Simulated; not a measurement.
## A computed series for GaCuSe2: response to strain

Consider GaCuSe$_{2}$ in the chalcopyrite structure (space group I-42d, No. 122; a = 5.672 Å, c = 11.263 Å). Axes: x, y, z lie along a, b, c of the conventional cell.

Strains are applied to the cell and any free atomic positions relax; under biaxial strain the out-of-plane vector relaxes too.

All numbers come from Kohn–Sham DFT with the PBE functional, run with PAW and 420 eV plane waves, no spin-orbit coupling.

Candidates:
(a) isotropic strain −4.67 %
(b) isotropic strain −3.63 %
(c) biaxial strain −0.62 %, plane normal [001], relaxed out of plane
(d) uniaxial strain ε_xx = −5.24 %

Notes on the quantities. energy relative to the base: free energy F.

Question: Order them by energy relative to the base, highest first.

Answer: (a) isotropic strain −4.67 % (+100 meV/atom), (b) isotropic strain −3.63 % (+58 meV/atom), (d) uniaxial strain ε_xx = −5.24 % (+17 meV/atom), (c) biaxial strain −0.62 %, plane normal [001], relaxed out of plane (+0.4 meV/atom)

Whether these cells are dynamically stable was not tested. All final runs are without spin polarisation.
